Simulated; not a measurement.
**Migration barriers: O vacancy in wurtzite BeO, neutral cell**

Defect: O vacancy in wurtzite BeO, neutral cell. Method: PBE, PAW (plane waves to 420 eV).

Cell of 72 host sites held at the relaxed PBE lattice; the Γ point alone; Fermi-Dirac width 0.01 eV, spin-restricted; finite-size errors left in. No zero-point or tunnelling terms. The charge state is imposed; whether it is stable for some Fermi level was not computed. Forms of the defect that were not tried may lie lower.

Barriers: single points on a 2×2×2 k-point mesh shifted by half a step along c at the bands' geometries (they differ from the bands' own by up to 0.47 eV, and are uncertain by about as much).

```
Route                                                   Start site over the lowest site run (eV)  Hop (Å)  Forward barrier (eV)  Backward barrier (eV)                 Neighbours at the start                  Neighbours at the saddle                        Saddle order  Forward, on the band's own sampling (eV)
------------------------------------------------------  ----------------------------------------  -------  --------------------  ---------------------  --------------------------------------  ----------------------------------------  ----------------------------------  ----------------------------------------
one O atom jumps into the vacancy from a nearby O site                                      0.00     2.68                  4.85                   4.85              3 Be at 1.65, Be at 1.68 Å    Be at 1.48, Be at 1.61, 2 Be at 1.94 Å  not checked, on a symmetry element                                      4.66
one O atom jumps into the vacancy from a nearby O site                                      0.00     2.70                  4.98                   4.98  Be at 1.65, 2 Be at 1.66, Be at 1.67 Å  Be at 1.49, 2 Be at 1.90, 2 Be at 2.00 Å  not checked, on a symmetry element                                      4.51
```

The 2.68 Å hop leads to an O site in the next basal layer along c, the 2.70 Å hop to one in the same basal layer. Paths come from CI-NEB runs.  A band can be held on a symmetry element, so unchecked saddle points there may be too high.
